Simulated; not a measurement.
## Habitual settings against a tight run: a (101) slab of GaN (cut from a parent of space group no. 216; 24 atoms in the cell)

Self-consistent single point.

```yaml
crystal:
  lattice:
    - [4.59263, 0.00000, 0.00000]
    - [0.00000, 6.49496, 0.00000]
    - [0.00000, 0.00000, 17.96730]
  atoms:
    - { symbol: Ga, position: [0.00000, 0.62500, 0.36697] }
    - { symbol: Ga, position: [0.50000, 0.37500, 0.27828] }
    - { symbol: Ga, position: [0.00000, 0.12500, 0.36697] }
    - { symbol: Ga, position: [0.50000, 0.87500, 0.27828] }
    - { symbol: Ga, position: [0.00000, 0.12500, 0.54434] }
    - { symbol: Ga, position: [0.50000, 0.87500, 0.45566] }
    - { symbol: Ga, position: [0.00000, 0.62500, 0.54434] }
    - { symbol: Ga, position: [0.50000, 0.37500, 0.45566] }
    - { symbol: Ga, position: [0.00000, 0.62500, 0.72172] }
    - { symbol: Ga, position: [0.50000, 0.37500, 0.63303] }
    - { symbol: Ga, position: [0.00000, 0.12500, 0.72172] }
    - { symbol: Ga, position: [0.50000, 0.87500, 0.63303] }
    - { symbol: N, position: [0.25000, 0.12500, 0.27828] }
    - { symbol: N, position: [0.75000, 0.37500, 0.36697] }
    - { symbol: N, position: [0.25000, 0.62500, 0.27828] }
    - { symbol: N, position: [0.75000, 0.87500, 0.36697] }
    - { symbol: N, position: [0.25000, 0.62500, 0.45566] }
    - { symbol: N, position: [0.75000, 0.87500, 0.54434] }
    - { symbol: N, position: [0.25000, 0.12500, 0.45566] }
    - { symbol: N, position: [0.75000, 0.37500, 0.54434] }
    - { symbol: N, position: [0.25000, 0.12500, 0.63303] }
    - { symbol: N, position: [0.75000, 0.37500, 0.72172] }
    - { symbol: N, position: [0.25000, 0.62500, 0.63303] }
    - { symbol: N, position: [0.75000, 0.87500, 0.72172] }
```

Computed with PBE, PAW files (plane waves).

Base settings: basis.ecutwfc = 420 eV; kpoints.mp_grid.grid = 7 5 1; hamiltonian.xc = pbe; hamiltonian.pseudopotentials = {kind: paw} (the program's default PAW files); scf.occupations.method = gaussian; scf.occupations.width = 0.272 eV; efield.axis = 3; efield.dipole_correction = true.

Tight run (finer mesh or higher cutoff; not a proven limit): basis.ecutwfc: 420 eV → 590 eV; kpoints.mp_grid.grid: 7 5 1 → 10 7 1; scf.convergence.dr2_threshold: default (1e-07 eV) → 1e-09 eV. It gave largest force (vector length) 2.871 eV/Å.

Quick runs, as changes from the base:
- A: the base itself
- B: kpoints.mp_grid.grid: 7 5 1 → 4 4 1; scf.occupations.method: gaussian → cold; scf.convergence.dr2_threshold: default (1e-07 eV) → 0.001 eV; width narrowed by the program to 0.0772 eV
- C: basis.ecutwfc: 420 eV → 335 eV; kpoints.mp_grid.grid: 7 5 1 → 6 6 1; scf.occupations.width: 0.272 eV → 0.5 eV
- D: basis.ecutwfc: 420 eV → 295 eV; kpoints.mp_grid.grid: 7 5 1 → 8 8 1; hamiltonian.xc: pbe → lda; scf.occupations.method: gaussian → cold; width narrowed by the program to 0.0726 eV [LDA (PW92)]
- E: basis.ecutwfc: 420 eV → 250 eV; kpoints.mp_grid.grid: 7 5 1 → 3 3 1; scf.occupations.method: gaussian → methfessel_paxton; scf.occupations.width: 0.272 eV → 0.5 eV
- F: basis.ecutwfc: 420 eV → 295 eV; kpoints.mp_grid.grid: 7 5 1 → 4 4 1

Energies are extrapolated to zero smearing width, which holds to low order in the width alone.

Dashes: energy of D, another energy zero; time of E, under 30 s.

† marks runs with another functional, U, potentials or spin treatment: their distance from the tight run is not a convergence error alone.

The count of work is k-points × plane waves × bands × iterations; it is no time. Core times come from one kind of shared machine and are given to one figure; runs under 30 s give none.

The starting cell comes from a database of computed structures (which also holds hypothetical and non-ambient phases and stackings), without a prior relaxation at this level. The slab is cut from that crystal, and its faces are unrelaxed. Its lattice was rescaled in the plane by a random factor within 2.5 % of one. Spin polarisation is off, though cut faces can carry moments. In the base run, forces exceed 1 eV/Å.

| run | energy less tight (meV/atom) | largest miss in a force vector (eV/Å) | count of work / tight | core time / tight (rough) |
|---|---|---|---|---|
| A | 2.3 | 0.003 | 0.22 | 0.3 |
| B | 2.5 | 0.022 | 0.18 | 0.3 |
| C | 40.4 | 0.058 | 0.21 | 0.2 |
| D† | – | 0.575 | 0.49 | 0.7 |
| E | 832.8 | 0.166 | 0.032 | – |
| F | 161.2 | 0.022 | 0.098 | 0.10 |

Among the runs at the tight run's level, the energy misses run from 2.3 to 832.8 meV/atom.

Keys are those of the program.
